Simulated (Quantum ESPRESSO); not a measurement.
The steps of a band-structure calculation for Hf3N4 (I-43d, 14 atoms in the cell) with Quantum ESPRESSO.

Method of the run: PBE, GBRV 1.5 ultrasoft (PBE) pseudopotentials (plane waves; Quantum ESPRESSO).

Step 1 (scf):

```fortran
&control
    calculation = 'scf'
    prefix = 'pwscf'
    outdir = './work'
    pseudo_dir = './'
    tprnfor = .true.
    tstress = .true.
/
&system
    ibrav = 0
    nat = 14
    ntyp = 2
    ecutwfc = 40
    ecutrho = 320
    occupations = 'smearing'
    smearing = 'gaussian'
    degauss = 0.00147
/
&electrons
    conv_thr = 1.0d-9
/
ATOMIC_SPECIES
Hf   178.4900  hf_pbe_v1.uspp.F.UPF
N     14.0070  n_pbe_v1.2.uspp.F.UPF
ATOMIC_POSITIONS crystal
Hf    0.875000000    0.250000000    0.125000000
Hf    0.750000000    0.375000000    0.625000000
Hf    0.625000000    0.750000000    0.375000000
Hf    0.250000000    0.125000000    0.875000000
Hf    0.125000000    0.875000000    0.250000000
Hf    0.375000000    0.625000000    0.750000000
N     0.500000000    0.000000000    0.633660000
N     0.000000000    0.133660000    0.500000000
N     0.866340000    0.866340000    0.866340000
N     0.133660000    0.500000000    0.000000000
N     0.000000000    0.633660000    0.500000000
N     0.500000000    0.000000000    0.133660000
N     0.633660000    0.500000000    0.000000000
N     0.366340000    0.366340000    0.366340000
K_POINTS automatic
2 2 2  0 0 0
CELL_PARAMETERS angstrom
  -3.416643000     3.416643000     3.416643000
   3.416643000    -3.416643000     3.416643000
   3.416643000     3.416643000    -3.416643000
```

Step 2 (bands):

```fortran
&control
    calculation = 'bands'
    prefix = 'pwscf'
    outdir = './work'
    pseudo_dir = './'
    verbosity = 'high'
/
&system
    ibrav = 0
    nat = 14
    ntyp = 2
    ecutwfc = 40
    ecutrho = 320
    occupations = 'smearing'
    smearing = 'gaussian'
    degauss = 0.00147
    nbnd = 69
/
&electrons
    conv_thr = 1.0d-9
    startingwfc = 'random'
    diago_thr_init = 1.0d-6
    diagonalization = 'cg'
/
ATOMIC_SPECIES
Hf   178.4900  hf_pbe_v1.uspp.F.UPF
N     14.0070  n_pbe_v1.2.uspp.F.UPF
ATOMIC_POSITIONS crystal
Hf    0.875000000    0.250000000    0.125000000
Hf    0.750000000    0.375000000    0.625000000
Hf    0.625000000    0.750000000    0.375000000
Hf    0.250000000    0.125000000    0.875000000
Hf    0.125000000    0.875000000    0.250000000
Hf    0.375000000    0.625000000    0.750000000
N     0.500000000    0.000000000    0.633660000
N     0.000000000    0.133660000    0.500000000
N     0.866340000    0.866340000    0.866340000
N     0.133660000    0.500000000    0.000000000
N     0.000000000    0.633660000    0.500000000
N     0.500000000    0.000000000    0.133660000
N     0.633660000    0.500000000    0.000000000
N     0.366340000    0.366340000    0.366340000
K_POINTS crystal_b
8
  0.00000000   0.00000000   0.00000000   9  ! G
  0.50000000  -0.50000000   0.50000000   7  ! H
  0.00000000   0.00000000   0.50000000   7  ! N
  0.00000000   0.00000000   0.00000000   8  ! G
  0.25000000   0.25000000   0.25000000   8  ! P
  0.50000000  -0.50000000   0.50000000   1  ! H
  0.25000000   0.25000000   0.25000000   5  ! P
  0.00000000   0.00000000   0.50000000   1  ! N
CELL_PARAMETERS angstrom
  -3.416643000     3.416643000     3.416643000
   3.416643000    -3.416643000     3.416643000
   3.416643000     3.416643000    -3.416643000
```

Step 3 (bands.x):

```fortran
&bands
    prefix = 'pwscf'
    outdir = './work'
    filband = 'bands.dat'
    lsym = .false.
/
```

Output of bands (abridged):

```
     Atomic positions and unit cell read from directory:
     ./work/pwscf.save/

     Message from routine setup:
     using ibrav=0 with symmetry is DISCOURAGED, use correct ibrav instead
     G-vector sticks info
     --------------------
     sticks:   dense  smooth     PW     G-vecs:    dense   smooth      PW
     Sum        2995    1501    435               104001    36753    5721

     bravais-lattice index     =            0
   [... lines left out ...]
     unit-cell volume          =    1076.6025 (a.u.)^3
   [... lines left out ...]
   -15.2029 -15.1316 -15.1220 -15.1220 -15.1220 -14.8269 -14.8269 -14.8140
   -14.8140 -14.8140 -14.6538 -14.6538 -14.6538 -14.6235 -14.6235 -14.6235
    -0.0425   1.4956   2.6549   2.6549   2.6549   2.7787   2.7787   2.7787
     9.5389   9.5389   9.5389   9.6163   9.6163  10.9519  10.9519  11.0146
    12.3749  12.3749  12.3749  12.9039  12.9039  12.9039  13.1224  13.9942
    13.9942  13.9942  14.2608  14.2608  14.2608  15.5574  15.5574  15.5574
    16.6463  16.6463  17.2935  17.2935  17.2935  19.2010  19.2010  19.2010
    20.3919  20.3919  20.3919  20.7099  20.8620

          k = 0.0000 0.0962 0.0000 (  4621 PWs)   bands (ev):

   -46.2361 -46.1959 -46.1956 -46.1956 -46.1802 -46.1798 -15.2082 -15.2082
   -15.1961 -15.1530 -15.1092 -15.1092 -15.0993 -14.8680 -14.8292 -14.8138
   -14.8138 -14.7723 -14.6629 -14.6594 -14.6594 -14.6273 -14.6240 -14.6240
    -0.0028   1.5093   2.6222   2.6428   2.6428   2.7575   2.7682   2.7682
     9.3267   9.5997   9.5997   9.6709   9.8626  10.9533  10.9853  11.0255
    12.3121  12.3808  12.3808  12.8961  12.8961  12.9186  13.0746  13.9588
    13.9598  13.9598  14.2098  14.2110  14.2110  15.3692  15.5371  15.5371
    16.7242  16.7612  17.3607  17.3607  17.3924  19.1333  19.1504  19.1504
    20.3557  20.3600  20.3600  20.7868  20.8565

   [... 44 blocks of this kind left out ...]
```

Output of bands.x (abridged):

```
     Reading xml data from directory:

     ./work/pwscf.save/

     G-vector sticks info
     --------------------
     sticks:   dense  smooth     PW     G-vecs:    dense   smooth      PW
     Sum        2995    1501    435               104001    36753    5721

     negative rho (up, down):  6.651E-01 0.000E+00
     Reading collected, re-writing distributed wavefunctions
     high-symmetry point:  0.0000 0.0000 0.0000   x coordinate   0.0000
     high-symmetry point:  0.0000 0.8660 0.0000   x coordinate   0.8660
     high-symmetry point:  0.4330 0.4330 0.0000   x coordinate   1.4784
     high-symmetry point:  0.0000 0.0000 0.0000   x coordinate   2.0908
     high-symmetry point:  0.4330 0.4330 0.4330   x coordinate   2.8408
     high-symmetry point:  0.0000 0.8660 0.0000   x coordinate   3.5908
     high-symmetry point:  0.4330 0.4330 0.4330   x coordinate   3.5908
     high-symmetry point:  0.4330 0.4330 0.0000   x coordinate   4.0238

     Plottable bands (eV) written to file bands.dat.gnu
     Bands written to file bands.dat

   JOB DONE.
```

The gap on the 2×2×2 mesh of step 1 is 1.09 eV, with both band edges at Γ. Points elsewhere on the path could lower it.

The starting cell comes from a database of computed structures (which also holds hypothetical and non-ambient phases and stackings), without a prior relaxation at this level. Its lattice was rescaled by a random factor within 2.5 % of one. Spin-orbit coupling is off.
